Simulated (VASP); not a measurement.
TiN: energy against volume

TiN (rock salt, Fm-3m, 9.105 Å³/atom and stress up to 0.08 GPa in the relaxed cell, cube axes along x, y and z) under an equal strain ε along all three axes. LDA in VASP (plane waves, PAW), 600 eV, 18×18×18 Γ-centred mesh, Methfessel-Paxton smearing 0.10 eV; ions are relaxed, or left where forces stay under 0.02 eV/Å, within the symmetry of each cell.

Here V stands for volume and E for E less E0.

| volume (Å³/atom) | E less E0 (meV/atom) | pressure (GPa) |
|---|---|---|
| 8.3095 | ? | ? |
| 8.5692 | 35.19 | 21.79 |
| 8.7010 | 19.57 | 15.76 |
| 8.8342 | 8.65 | 10.12 |
| 8.9687 | 2.19 | 4.84 |
| 9.1046 | 0.00 | -0.08 |
| 9.2418 | 1.87 | -4.68 |
| 9.3805 | 7.60 | -8.97 |
| 9.5205 | 17.02 | -12.98 |
| 9.6619 | 29.94 | -16.71 |

Fit E of the 9 rows that show it with the third-order Birch-Murnaghan form, a cubic in V^(-2/3). With u = V^(-2/3) - 0.229, the rows have u = 0.009803, 0.007385, 0.005003, 0.002658, 0.000347, -0.001929, -0.004173, -0.006382, -0.008559. Least squares gives E = 0.027 - 210.70·u + 385431·u² + 200029·u³. Residuals (row less fit): 0.001, -0.002, 0.005, -0.004, 0.000, 0.004, -0.004, 0.002, 0.000; standard error 0.004 (degrees of freedom: 5). Its minimum lies at u = 0.000273, so V0 = (0.229273)^(-3/2) = 9.109. There d²E/du² = 771200 and d³E/du³ = 1200000, so B0 = (4/9) × 9.109^(-7/3) × 771200 × 0.160218 = 317 GPa (the last factor turns the table's units into GPa), and B0' = 4 + (2/3) × 0.229273 × (1200000)/771200 = 4.2. B0' rests on the cubic coefficient alone and has a standard error of 0.1 from these residuals.

Task: Predict the withheld E at V = 8.3095 from the fit, and compare with the calculation.

Result: u = 0.014753, so E = 0.027 - 210.70 × 0.014753 + 385431 × 0.014753² + 200029 × 0.014753³ = 81.450 meV/atom. The calculation gives 81.38 meV/atom, 0.070 meV/atom below the prediction (0.1 % of the range of E in the table). The row lies outside the fitted rows, so this is an extrapolation. The scatter of the fitted rows lies at the last printed digit.

In a metal these values are sensitive to mesh and smearing; energies are taken to zero smearing, stresses follow the free energy. The runs aren't spin-polarised. Other structures, which can take over under pressure, weren't tried. The same form fitted to the pressure column gives B0' = 4.2; series where the two differ by over 0.4 aren't shown. For TiN: the electron count is odd and the run is not spin-polarised, which forces a metal. Rows are the converged runs of the series near zero and its far end, less any whose ions stayed unrelaxed beside relaxed ones; series whose fitted rows scatter by over a few per cent of the range, as at a crossing or softening among them, aren't shown in this form.
